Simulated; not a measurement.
Cell and atoms of amorphous Hf18O39Mo:

```
Hf18MoO39
1.0
    9.26420    -0.35097     0.30709
   -0.35097     9.16040     0.02574
    0.30709     0.02574     9.01437
Hf O Mo
18 39 1
Cartesian
  2.91432   5.37008   2.75608
  0.94485   7.55352   4.21431
  1.72158   6.39760   8.20544
  6.73431   6.41083   5.46551
  2.43370   8.49643   1.41537
  5.77525   8.81622   2.95808
  2.06315   2.98109   8.97688
  8.68231   4.00256   4.38844
  7.99194   4.30393   7.66835
  2.87659   3.36694   5.75069
  6.60013   8.46208   8.70994
  4.94434   1.83984   0.43127
  8.00848   2.48577   1.42207
  8.12265   6.42539   1.74302
  1.44936   2.04533   2.96310
  6.38422   1.35415   6.30033
  5.19588   5.10742   9.10405
  5.18670   3.16539   3.78886
  7.36550   1.20469   9.05443
  8.29188   6.86829   3.89778
  0.75192   0.17764   5.36082
  6.09784   5.45072   7.22866
  2.84763   7.37057   3.14218
  9.38626   3.27408   8.81055
  1.12781   3.16656   4.76669
  8.62740   2.18376   3.40412
  4.57940   8.77392   1.29353
  4.66524   4.43434   2.11578
  5.57619   7.24339   4.06776
  8.14466   4.46763   2.30798
  1.10425   5.56823   3.76974
  2.13377   1.74620   7.17094
  7.33215   8.41324   1.84055
  6.59565   4.48359   4.48282
  6.27579   6.52129   0.62269
  0.50634   1.74978   1.01812
  5.99373   2.00333   2.21930
  6.13047   1.00179   4.42202
  3.00444   1.39685   1.10176
  7.81715   2.76529   6.31499
  2.26352   4.62766   7.33132
  6.68198   3.61836   9.12466
  8.83694   8.63185   8.28621
  2.29200   8.45196   8.33331
  4.12488   3.37039   8.62810
  1.55860   7.40489   6.29709
  4.86526   2.67872   5.92661
  1.86973   3.83757   1.81871
  3.71129   4.72804   4.53033
  3.14707   6.16915   0.51722
  9.00531   5.83359   8.72820
  1.53038   0.01581   2.89606
  5.29950   0.58334   7.86240
  8.52274   5.40150   6.02783
  6.70481   8.25504   6.65659
  3.33109   2.20843   3.86614
  0.84123   7.12192   1.20696
  1.37558   0.04844   7.02688
```

Methods: PBE, scalar-relativistic without spin-orbit coupling; r2SCAN, scalar-relativistic without spin-orbit coupling; HSE06, scalar-relativistic without spin-orbit coupling. Neutral PBE cell, which sets geometry, pressure and energy: sampling: a 2×2×2 Γ-centred mesh; Fermi-Dirac width 0.02 eV; no spin polarisation. Exact exchange is cut at the faces of this 9 Å cell, which leaves hybrid gaps a finite-size error.

A CHGNet melt-quench gave the starting glass, which DFT then relaxed. O atoms were pushed apart during the dynamics, to hinder bonds among them. The hot cell started wider than the set density and was brought back towards it in steps. It is the lowest in DFT energy of 2 quenches. It is a model cell: composition and starting density were chosen by hand, and all elements were melted together. No dispersion term was used. The simulated quench is rapid and tends to freeze in more defects than a deposited or slowly cooled glass has. A cell of this size samples the disorder only roughly. Volume and shape were free in the relaxation.

Problem. Give the pressure and the spacing of the highest filled and lowest empty levels.

Solution. 
```yaml
Pressure on a 2×2×2 Γ-centred mesh: 0.4 kbar
Largest force and stress component on that mesh (the relaxation ran on the zone centre alone): 0.08 eV/Å and 0.1 GPa
Gap between localised states on a 2×2×2 Γ-centred mesh (PBE): 2.26 eV
Gap between localised states at the zone centre (PBE): 2.34 eV
Gap between localised states at the zone centre (r2SCAN): 2.61 eV
Gap between localised states at the zone centre (HSE06): 3.65 eV
Distance between the nearest levels spread over more than a fifth of the atoms or a third of the atoms of their main element (six at least) (PBE, zone centre): 3.84 eV
```

Problem. At PBE and the zone centre, how localised are the states just below and above the Fermi level (participation number: the atoms over which a state spreads)?

Solution. The highest filled state is spread over 5.8 atoms' worth, largest on O34, with weights by element (charge in smoothed Voronoi cells) O 0.96, Hf 0.04, Mo 0.00. The lowest empty state is spread over 3.1 atoms' worth, largest on Mo58, with weights by element (charge in smoothed Voronoi cells) Mo 0.53, O 0.42, Hf 0.05.

At PBE the levels at both edges of the gap are localised (band-tail or defect states), and the nearest spread-out levels lie 3.8 eV apart at the zone centre.

Neighbours within Hf-Hf 3.34 Å, Hf-O 2.68 Å, Hf-Mo 3.19 Å, O-O 1.58 Å, O-Mo 2.42 Å, Mo-Mo 3.04 Å count as bonded. Two cations that share two anions don't count as bonded, nor two that share one unless they lie closer than Hf-Hf 3.25 Å, Hf-Mo 3.10 Å, Mo-Mo 2.95 Å.

Added carriers, by PBE, scalar-relativistic without spin-orbit coupling on the zone centre alone. Charged cells keep the cell fixed and stand in a uniform background, with no image correction, at a width of 0.01 eV; where the count is odd the moment is locked at 1 μB, unless the neutral cell bore moments. Each starts from the undistorted neutral geometry alone. PBE's self-interaction favours spread-out carriers, so it can miss traps that a hybrid finds.

Problem. What happens at PBE when the cell takes an extra electron and the atoms relax?

Solution. Relaxation lowers the charged cell by 0.72 eV. The largest moves are O21 0.40 Å, O52 0.17 Å, O43 0.12 Å, Hf2 0.11 Å. The level that holds the added charge spreads over 2.9 atoms' worth, most on Mo58 (weight 0.56): a localised (trapped) carrier, which neighbours of that atom can share. No bond crosses its cut-off with a change of over 0.15 Å (metal-metal contacts aside). Made neutral again at that geometry, the cell lies +0.66 eV from the neutral start.

Problem. What happens at PBE when the cell takes a hole and the atoms relax?

Solution. Relaxation lowers the charged cell by 0.21 eV. The largest moves are O30 0.17 Å, Hf8 0.14 Å, Hf4 0.13 Å, O34 0.12 Å. The level that was emptied spreads over 3.4 atoms' worth, most on O34 (weight 0.46): a localised (trapped) carrier, which neighbours of that atom can share. No bond crosses its cut-off with a change of over 0.15 Å (metal-metal contacts aside). Made neutral again at that geometry, the cell lies +0.70 eV from the neutral start.
